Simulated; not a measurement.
Faces of rock-salt PbS in 1x1 cells, as slabs relaxed from ideal cuts; for each face the lowest of the symmetric, stoichiometric cuts and spin starts that were computed. The slabs keep the symmetry of their cuts; real faces may buckle, or reconstruct in larger cells. No spin-orbit coupling, no Hubbard U.

All values below come from PBE (plane waves to 420 eV, PAW).

```csv
face,cell area (Å²),outermost plane spacing of the ideal cut (Å),γ unrelaxed (J/m²),γ relaxed (J/m²),"ionisation potential, top face (eV)"
(100),18.05,3.00,0.25,…,4.24
(110),25.53,2.12,0.54,…,5.46
(210),40.36,1.34,0.42,0.25,–
(211),44.22,1.23,0.77,0.35,4.69
(221),54.15,1.00,0.85,0.34,…
```

**Question.** Some entries are withheld; supply them.

**Answer.** 
- (100), γ relaxed (J/m²): 0.19
- (110), γ relaxed (J/m²): 0.27
- (221), ionisation potential, top face (eV): 4.41
